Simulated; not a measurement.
MgO (I4/mmm), the program with PBEsol, rigid bands: Condition of this run: uniaxial stress zz = 2 GPa (compression positive) (the target of the relaxation). band gap 4.65 eV, N_c = 5.10e18 cm⁻³ and N_v = 2.33e20 cm⁻³ at 300 K, conductivity masses along z (a = (0.00, 2.11, 2.09) Å; b = (2.11, 0.00, 2.09) Å; c = (2.11, 2.11, 0.00) Å) of 0.358 mₑ (electrons) and 2.16 mₑ (holes). Take k_BT = 0.02585 eV.

Problem. A film of it is 3 nm thick, with its normal along the direction named. Estimate the confinement energies in an infinite well.

Solution. ħ²π²/(2m t²) = 0.376 eV·nm²/(m/mₑ × t²) gives 117 meV for electrons and 19.3 meV for holes, so the gap would widen to about 4.79 eV. Finite barriers and nonparabolic bands lower this, and with several valleys or bands the heaviest mass along the normal sets the lowest level, not this average.

Problem. Find the intrinsic carrier density and the intrinsic Fermi level.

Solution. n_i = √(N_c N_v) exp(−E_g/2k_BT) = 3.45e19 × exp(−89.94) = 3.0e-20 cm⁻³. The level lies (k_BT/2) ln(N_v/N_c) = 49 meV from mid-gap (positive towards the conduction band). Each 0.1 eV added to the gap lowers n_i by a factor of 6.9.

Problem. What thermal injection velocity √(2k_BT/πm) limits a ballistic channel along the direction named?

Solution. 8.99e6 cm/s for electrons and 3.66e6 cm/s for holes, a ratio of √(m_h/m_e) = 2.46, for dilute carriers.

Rigid, parabolic bands with the computed gap; masses take one relaxation time for all states. Spin-orbit coupling is left out.
